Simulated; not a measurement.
Starting structure for OH on the 1x1 (10-10) surface of wurtzite ZnO (cut with top plane O + Zn), one in a 1x1 cell, started at the site 'top Zn'.

Host crystal: wurtzite ZnO, with a band gap (PBE, scalar-relativistic without spin-orbit coupling).

```xyz
18
Lattice="3.2795 0.0000 0.0000 0.0000 5.2938 0.0000 0.0000 0.0000 28.5000" Properties=species:S:1:pos:R:3 pbc="T T T"
O      1.6397     1.9980     9.5337
Zn     1.6397     5.4592     9.8703
O      0.0000     4.6170    10.4747
Zn     0.0000     2.6193    10.3425
O      0.0000     1.9680    12.3364
Zn     0.0000     5.2726    12.4339
O      1.6397     4.6064    13.3227
Zn     1.6397     2.5965    13.2567
O      1.6397     1.9595    15.1773
Zn     1.6397     5.2434    15.2433
O      0.0000     4.6149    16.1636
Zn     0.0000     2.6257    16.0661
O      0.0000     1.9701    18.0253
Zn     0.0000     5.2662    18.1575
O      1.6397     4.6449    18.9663
Zn     1.6397     2.8123    18.6297
O      1.6397     2.8123    20.5462
H      2.1897     2.8123    21.3463
```

All values below come from PBE (plane waves to 420 eV, PAW).

Set-up: 18 atoms, 9.4 Å thick at the start under the adsorbate (thin: gaps and levels are the slab's own); mesh 6x4x1; 0.01 eV smearing; dipole correction on; 8 atoms held, the rest relaxed; no symmetry held; spin-polarised, no spin-orbit, no U, no dispersion correction. Held atoms (counted from 1): 1, 2, 3, 4, 5, 6, 7, 8.

Question: Which atoms move most when this structure relaxes, how far, and what energy is gained?

Answer: the energy falls by 0.82 eV. The run ends with a moment of 0.9 μB a cell, a value that depends on the mesh. At the end it is bonded to Zn. In PBE it is, or lies within 0.03 eV of, the lowest of the starts that converged. Moves over a fifth of the largest (Å, atoms counted from 1):

```tsv
atom	Δx	Δy	Δz
H18	0.11	-1.75	-0.48
O17	-0.21	-1.49	-0.05
Zn16	0.00	-0.30	0.40
```

Path of the relaxation:

```tsv
step	E − E_final (eV)
1	0.820
4	0.199
8	0.164
11	0.134
13	0.094
16	0.029
19	0.000
22	0.000
```
